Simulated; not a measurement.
A 65-atom cell of Mg on the Ga site + 1 H in zinc-blende GaN, charge 0, off equilibrium (a step of a relaxation). Level of theory: PBE, PAW (plane waves to 420 eV). 2×2×2 shifted k-points, no spin polarisation. The relaxation began from host sites, with small random moves. Other starts of this defect can end lower.

```
65
Lattice="9.097 0.000 0.000 0.000 0.000 -9.097 0.000 9.097 0.000" Properties=species:S:1:pos:R:3 pbc="T T T"
Mg     0.015    -0.017    -0.019
Ga    -0.035     2.290    -2.272
Ga     2.263     2.290     0.027
Ga     2.342     0.138    -2.348
N      1.124     3.421    -1.134
N      1.120     1.175    -3.428
N      3.419     1.173    -1.129
N      3.401     3.425    -3.409
Ga    -0.013     4.547     0.003
Ga    -0.138     6.753    -2.352
Ga     2.340     6.754     0.130
Ga     2.259     4.544    -2.268
N      1.347     7.747    -1.353
N      1.119     5.683    -3.419
N      3.410     5.684    -1.129
N      3.409     7.975    -3.419
Ga    -0.014     0.010    -4.555
Ga     0.010     2.260    -6.842
Ga     2.271     2.297    -4.566
Ga     2.261     0.029    -6.810
N      1.127     3.415    -5.687
N      1.182     1.170    -7.932
N      3.416     1.149    -5.676
N      3.416     3.426    -7.954
Ga    -0.012     4.538    -4.565
Ga    -0.036     6.831    -6.815
Ga     2.259     6.835    -4.559
Ga     2.272     4.537    -6.804
N      1.126     7.970    -5.683
N      1.120     5.675    -7.928
N      3.401     5.692    -5.677
N      3.419     7.975    -7.929
Ga     4.546     0.009     0.006
Ga     4.559     2.298    -2.281
Ga     6.834     2.261    -0.015
Ga     6.805     0.029    -2.270
N      5.678     3.416    -1.135
N      5.667     1.149    -3.425
N      7.925     1.168    -1.192
N      7.945     3.426    -3.424
Ga     4.554     4.538     0.003
Ga     4.550     6.835    -2.268
Ga     6.803     6.833     0.024
Ga     6.797     4.537    -2.280
N      5.675     7.968    -1.134
N      5.669     5.692    -3.409
N      7.920     5.673    -1.128
N      7.921     7.974    -3.427
Ga     4.554     0.009    -4.565
Ga     4.550     2.276    -6.826
Ga     6.816     2.277    -4.558
Ga     6.835    -0.012    -6.840
N      5.676     3.418    -5.685
N      5.683     1.142    -7.962
N      7.955     1.140    -5.693
N      7.954     3.409    -7.962
Ga     4.540     4.553    -4.550
Ga     4.557     6.822    -6.806
Ga     6.795     6.821    -4.567
Ga     6.816     4.544    -6.825
N      5.678     7.967    -5.687
N      5.666     5.677    -7.954
N      7.945     5.677    -5.676
N      7.925     7.910    -7.934
H      1.899    -1.900    -1.909
```

Task: Which atoms (counted from 1) feel the largest forces, and how much energy is released by the end of this relaxation?

Result: 
| atom | Fx | Fy | Fz | size (eV/Å) |
|---|---|---|---|---|
| N13 | -2.43 | 2.43 | 2.40 | 4.19 |
| H65 | 1.98 | -1.97 | -1.99 | 3.42 |
| Ga4 | -0.10 | -0.27 | 0.05 | 0.29 |
| Ga10 | 0.23 | 0.06 | 0.12 | 0.26 |
| Ga11 | -0.07 | 0.05 | -0.23 | 0.25 |
Relaxation lowers the energy by 0.18 eV.
